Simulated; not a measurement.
Consider GaSe in the beta-GaS type structure (space group P6_3/mmc, No. 194; a = 3.769 Å, c = 15.964 Å; layered, stacked along the Cartesian z axis).

(Cell as relaxed with PBE-D3(BJ).)

Levels (PAW, earlier PAW set): PBE-D3(BJ) (420 eV, no spin-orbit coupling); r2SCAN+rVV10 (500 eV, no SOC).

Each level relaxes its own structure.

| base | PBE-D3(BJ) | r2SCAN+rVV10 |
|---|---|---|
| volume per atom | 24.55 Å³ | 24.57 Å³ |
| lattice parameter a | 3.769 Å | 3.753 Å |
| band gap | 0.87 eV | 1.47 eV |

It is then changed as follows: a free-standing slab of 3 layers (12 atoms, 4 a layer) is cut normal to the stacking axis, with 15 Å of vacuum and the in-plane cell relaxed.

| quantity | PBE-D3(BJ) | r2SCAN+rVV10 |
|---|---|---|
| electron mass (in plane) | 0.13 mₑ (at Γ) | 0.15 mₑ (at Γ) |
| shift of the gap caused by the change | +0.43 eV | +0.39 eV |
| band gap | 1.30 eV | 1.86 eV |
| excess energy per area of both faces (slab less bulk energy over the cell's area: twice a surface energy) | 0.31 J/m² | 0.25 J/m² |

PBE-D3(BJ)'s shift of the gap caused by the change lies 0.048 eV above r2SCAN+rVV10's; PBE-D3(BJ)'s band gap lies 0.56 eV below r2SCAN+rVV10's; PBE-D3(BJ)'s excess energy per area of both faces lies 0.06 J/m² above r2SCAN+rVV10's. Neither level is exact; r2SCAN+rVV10 is the comparison here, not a measurement.

Slab and bulk use different k-meshes, which limits the precision of the excess energy. Masses are band curvatures over ±0.01 Å⁻¹ around the edge. No phonon test of stability was made.
